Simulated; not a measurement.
The parent structure is CdF₂ in the fluorite structure (space group Fm-3m, No. 225; a = 5.4815 Å). Axes: x, y, z lie along the cube axes.

The values are results of Kohn–Sham DFT with the PBE functional, run with PAW and 420 eV plane waves, spin-orbit coupling left out, not measurements.

Perturbation: the cell is compressed by 2.00 % along z with no lateral relaxation; the atoms relax in the strained cell.

Question: Predict the stress tensor and what it implies for the stiffness.

Answer: Stress of the strained cell less that of the base (GPa, compression positive):
```
   1.25    0.00    0.00
   0.00    1.25    0.00
   0.00    0.00    3.43
```

Then −Δσ_ii/ε with ε = -0.0200 gives secant stiffness values (nonlinear terms included at this strain): C33 ≈ 171 GPa, C13 ≈ 63 GPa and C23 ≈ 63 GPa.

Stability against distortions was not tested.
